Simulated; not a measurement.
Start of a relaxation of Os (hexagonal close-packed start, 16-atom cell):

```
CELL_PARAMETERS angstrom
      0.00000    -4.75644    -4.32631
      0.00000     4.75644    -4.32631
      5.49226     0.00000     4.32631
ATOMIC_POSITIONS crystal
  Os 0.58333 0.41667 0.25000
  Os 0.20833 0.54167 0.00000
  Os 0.70833 0.04167 0.00000
  Os 0.33333 0.16667 0.75000
  Os 0.45833 0.79167 0.50000
  Os 0.95833 0.29167 0.50000
  Os 0.08333 0.91667 0.25000
  Os 0.83333 0.66667 0.75000
  Os 0.54167 0.20833 0.50000
  Os 0.16667 0.33333 0.25000
  Os 0.66667 0.83333 0.25000
  Os 0.29167 0.95833 0.00000
  Os 0.41667 0.58333 0.75000
  Os 0.91667 0.08333 0.75000
  Os 0.04167 0.70833 0.50000
  Os 0.79167 0.45833 0.00000
```

Calculation: r2SCAN (plane waves to 500 eV, PAW). Spin–orbit coupling is left out. Its k-point mesh 6×6×6, Fermi–Dirac width 0.05 eV.

Held fixed: nothing of the cell; free forces relaxed under 0.03 eV/Å.

What does it relax into, and how much energy is released?

The energy falls by 0.020 eV, and the end has space group P6_3/mmc, as the start had, to within a tiny numerical distortion.

```
CELL_PARAMETERS angstrom
      0.00000    -4.74341    -4.31675
      0.00000     4.74341    -4.31675
      5.47657     0.00000     4.31675
ATOMIC_POSITIONS crystal
  Os 0.58329 0.41671 0.25000
  Os 0.20829 0.54171 0.00000
  Os 0.70829 0.04171 0.00000
  Os 0.33329 0.16671 0.75000
  Os 0.45829 0.79171 0.50000
  Os 0.95829 0.29171 0.50000
  Os 0.08329 0.91671 0.25000
  Os 0.83329 0.66671 0.75000
  Os 0.54171 0.20829 0.50000
  Os 0.16671 0.33329 0.25000
  Os 0.66671 0.83329 0.25000
  Os 0.29171 0.95829 0.00000
  Os 0.41671 0.58329 0.75000
  Os 0.91671 0.08329 0.75000
  Os 0.04171 0.70829 0.50000
  Os 0.79171 0.45829 0.00000
```
